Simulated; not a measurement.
Start of a relaxation of Mg-slab on WSe2 (a run towards one local minimum of the spacing) (WSe2 trigonal-prismatic (1H); facing Mg atop Se, held by symmetry; layers strained to one cell):

```xyz
7
Lattice="3.2855 0.0000 0.0000 -1.6427 2.8453 0.0000 0.0000 0.0000 31.9400" Properties=species:S:1:pos:R:3 pbc="T T T"
Se     1.6427     0.9484     9.0000
W      0.0000     1.8969    10.6800
Se     1.6427     0.9484    12.3600
Mg     1.6427     0.9484    15.2600
Mg     0.0000     0.0000    17.8200
Mg     1.6427     0.9484    20.3800
Mg     0.0000     0.0000    22.9400
```

Calculation: PBE+D3(BJ) (plane waves to 420 eV, PAW). No spin–orbit coupling. Its k-point mesh 15×15×1, Fermi–Dirac width 0.05 eV. A dipole correction is on.

Held fixed: the whole cell; x and y of atoms 6, 7 are held; free forces relaxed under 0.012 eV/Å.

Question: What does it relax into, and how much energy is released?

Answer: The energy falls by 0.021 eV, and the end has space group P3m1, which the start had and the run cannot lower; the largest move of an atom within the cell is 0.232 Å (Mg7).

```xyz
7
Lattice="3.2855 0.0000 0.0000 -1.6427 2.8453 0.0000 0.0000 0.0000 31.9400" Properties=species:S:1:pos:R:3 pbc="T T T"
Se     1.6427     0.9484     9.1445
W      0.0000     1.8969    10.8304
Se     1.6427     0.9484    12.5274
Mg     1.6427     0.9484    15.2952
Mg     0.0000     0.0000    17.7398
Mg     1.6427     0.9484    20.1947
Mg     0.0000     0.0000    22.7080
```
